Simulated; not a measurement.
# GaSb with two functionals, Ga → V

The reference is GaSb in the zinc blende structure (space group F-43m, No. 216; a = 6.214 Å).

(Cell as relaxed with PBE.)

Levels (PAW, earlier PAW set): PBE (420 eV, no spin-orbit coupling); PBEsol (420 eV, scalar-relativistic without spin-orbit coupling).

Each level relaxes its own structure.

```tsv
base	PBE	PBEsol
volume per atom	29.99 Å³	28.54 Å³
lattice parameter a	6.214 Å	6.112 Å
band gap	zero	zero
```

The change: every Ga is replaced by V, then cell and atoms are relaxed.

| quantity | PBE | PBEsol |
|---|---|---|
| volume per atom | 29.49 Å³ | [?] |
| largest site moment | 1.97 μB | [?] |
| magnetic state | ferromagnetic | [?] |

Task: Predict the PBEsol column.

Result: 
- volume per atom, PBEsol: 28.08 Å³
- largest site moment, PBEsol: 1.91 μB
- magnetic state, PBEsol: ferromagnetic

PBE's volume per atom lies 1.41 Å³ above PBEsol's (5.0 %); PBE's largest site moment lies 0.06 μB above PBEsol's; the two agree on the magnetic state. Neither level is exact; PBEsol is the comparison here, not a measurement.

The magnetic state is the one reached from the starting moments; the real material's order can differ, and small cells can't hold many antiferromagnetic ones. With Sb present, leaving out spin-orbit coupling can change the band edges. Stability against distortions was not tested. As relaxed here, VSb is a hypothetical phase, not in the database extracts checked. Spin-polarised in the final run: PBE VSb and PBEsol VSb; the other runs are not. Gaps under 0.05 eV, about the width of the smearing, are given as zero. A zero or small gap of GaSb can be the functional's error rather than a property of the material.
